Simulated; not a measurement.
A periodic model of amorphous Si₂₄O₅₃Nb₂:

```xyz
79
Lattice="10.7850 0.0000 0.0000 0.0000 10.7850 0.0000 0.0000 0.0000 10.7850" Properties=species:S:1:pos:R:3 pbc="T T T"
Si     9.4243     1.5427     2.1976
Si     5.0789     4.7178     2.4884
Si     6.9392     0.7733     7.1267
Si     9.8805     4.5173     3.3253
Si     9.3649     7.5076    10.2066
Si     0.2096     7.0820     2.0796
Si     7.0101     5.6698     3.4347
Si     2.9655     2.9468     1.8969
Si     1.4397     0.8113     3.2232
Si     1.9996     9.5492     5.3505
Si     6.9671     5.5503     9.7613
Si     5.4380     7.9739    10.7582
Si     3.4339     7.3129     1.9339
Si     9.8581     8.4120     4.7199
Si     7.3330     3.4464     8.6732
Si     2.1944     4.8584     7.1207
Si     5.9933     8.4182     2.8953
Si     9.3680    10.1304     8.7338
Si     1.8292     3.0394     9.7508
Si     9.7834     2.0695    10.0055
Si     4.9361     9.5541     8.3670
Si     1.4864     3.4421     4.5338
Si     7.6672    10.6869     4.2078
Si     3.3119     7.5806     6.9046
O     10.2261     0.6588     9.2715
O      2.0737     1.5807     9.1156
O      1.8187     7.3861     2.1812
O      8.8424     9.0324     9.8419
O      0.5662     8.6793     5.3940
O      7.2258     0.7872     5.5134
O      0.8078     5.7231     6.9100
O      5.6310    10.6508     7.3993
O      1.2130     1.8387     4.4786
O      8.2065     6.3863    10.4536
O      5.6970     6.5237    10.0190
O      9.4255     7.3723     5.9177
O      2.1925     4.1696     8.6039
O      3.4098     5.9466     6.9193
O      6.5511     5.2309     1.8767
O      2.2178     3.8066     3.1019
O      1.9999    10.5557     6.5888
O      6.6701     2.3128     7.6850
O      6.9184     7.2850     3.6599
O      9.6273     3.0900     2.6225
O     10.4889     9.4242     7.7918
O      6.4122     9.8306     3.5967
O      4.5723     3.2176     2.1298
O      6.3580     8.3226     1.2939
O      8.1416     0.0068     7.9117
O     10.3867     7.5624     0.6641
O     10.7817     0.6546     2.4585
O      2.5545     1.3852     2.1644
O     10.1315     6.9427     8.8731
O      8.8038     2.8442     8.9877
O      7.3662     5.0504     8.1853
O      3.8883     5.7418     2.0487
O      1.9277     7.9865     7.7287
O      6.6640     3.9345    10.1387
O      2.6467     3.3660     0.3528
O      5.8009     9.1540     9.6931
O      0.2543     3.0691    10.2242
O      3.8641     7.8919     0.4576
O     10.6285     5.5027     2.2631
O      3.1101     8.3288     5.4509
O      8.4708     5.1399     3.8665
O      8.8922     9.7017     4.6638
O     10.1438     7.8730     3.2297
O      5.6516     4.9204     4.0550
O      1.2226     9.6153    10.0633
O      4.3756     8.1471     3.0101
O      8.1897     0.8992     3.0330
O      0.0820     4.2790     4.6004
O      1.9988    10.2043     3.8478
O      9.0667     1.5963     0.6063
O      3.5561    10.1539     8.8955
O      2.3142     3.7811     5.8947
O      4.6780     8.1567     7.5549
Nb     0.0821     7.4470     7.2494
Nb     1.7192    10.5062     8.6689
```

The numbers are results of PBE, scalar-relativistic without spin-orbit coupling (plane waves to 420 eV, PAW), not measurements.

A CHGNet melt-quench gave the starting glass, which DFT then relaxed. O atoms were pushed apart under 1.9 Å during the dynamics, to hinder bonds among them. The hot cell started wider than the set density and was brought back towards it in steps. It is the lowest in DFT energy of 2 quenches. It is a model cell: composition and starting density were chosen by hand, and all elements were melted together. No dispersion term was used. Its density started from a set value of 2.40 and ended at 2.26 g/cm³. The quench (nominally 480 K/ps over its main leg) was far faster than any real one, so the model tends to hold more defects than a real film. A cell of this size samples the disorder only roughly. The volume was free in the relaxation, at fixed shape. Stress components on the final sampling reach 1.1 GPa.

Cut-offs for bonds: Si-Si 2.60 Å, Si-O 1.90 Å, Si-Nb 2.78 Å, O-O 1.58 Å, O-Nb 2.53 Å, Nb-Nb 3.12 Å. Two cations that share two anions don't count as bonded, nor two that share one unless they lie closer than Si-Si 2.38 Å, Si-Nb 2.71 Å, Nb-Nb 3.04 Å.

### Question
Give the coordination numbers, mean bond lengths and angles.

### Answer

- Mean coordination of Si by anions: 4.00 (24 with 4)
- Mean coordination of O: 2.02 (1 with 1, 50 with 2, 2 with 3)
- Mean coordination of Nb by anions: 5.50 (1 with 5, 1 with 6)
- Mean Si-O bond: 1.639 Å (spread 0.019 Å, 96 counted)
- Mean O-Nb bond: 2.015 Å (spread 0.195 Å, 11 counted)
- Bond angle at Si: mean 109.4°, spread 5.8°
- Bond angle at O: mean 133.7°, spread 19.7°
- Bond angle at Nb: mean 104.7°, spread 27.7°

### Question
Which atoms depart from the most common coordination of their element?

### Answer
O29 has 3 (Si14 1.66 Å, Si10 1.68 Å, Nb78 2.28 Å); O45 has 3 (Si18 1.63 Å, Nb78 2.08 Å, Nb79 2.45 Å); O69 has 1 (Nb79 1.73 Å); the two Nb atoms differ, so Nb has no most common coordination: Nb78 has 6 and Nb79 has 5 (O69 1.73 Å, O75 1.88 Å, O26 1.95 Å, O41 2.10 Å, O45 2.45 Å; O25 at 2.54 Å just beyond).

### Question
List the pairs of like atoms that count as bonded by the rules above.

### Answer
There are none by these rules.
